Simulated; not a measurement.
## Ge2Sb2Te5: response to strain

The reference is Ge$_{2}$Sb$_{2}$Te$_{5}$ (space group P-3m1, No. 164; a = 4.213 Å, c = 17.689 Å) in the Petrov stacking, with layers Te–Ge–Te–Sb–Te–Sb–Te–Ge–Te in each block. The Kooi–De Hosson stacking, which swaps Ge and Sb, has the same space group and is a different structure. Axes: x lies along a and z along c of the hexagonal cell.

Strains are applied to the cell and any free atomic positions relax; under biaxial strain the out-of-plane vector relaxes too.

All numbers come from r2SCAN+rVV10, scalar-relativistic without spin-orbit coupling.

Notes on the quantities. pressure: mean of the normal stresses, compression positive.

```tsv
case	space group	volume per atom	pressure
base	P-3m1 (No. 164)	30.22 Å³	0.0 GPa
biaxial strain −1.66 %, plane normal [001], relaxed out of plane	P-3m1 (No. 164)	29.79 Å³	0.9 GPa
biaxial strain −1.15 %, plane normal [001], relaxed out of plane	P-3m1 (No. 164)	29.92 Å³	0.6 GPa
biaxial strain −0.76 %, plane normal [001], relaxed out of plane	P-3m1 (No. 164)	30.02 Å³	?
uniaxial strain ε_xx = −0.72 %	C2/m (No. 12)	30.00 Å³	?
uniaxial strain ε_zz = −2.81 %	P-3m1 (No. 164)	29.37 Å³	0.8 GPa
```

### Question
Fill in the withheld entries from the trend.

### Answer

- biaxial strain −0.76 %, plane normal [001], relaxed out of plane, pressure: 0.4 GPa
- uniaxial strain ε_xx = −0.72 %, pressure: 0.3 GPa

Stability against distortions was not tested. The final runs are not spin-polarised.
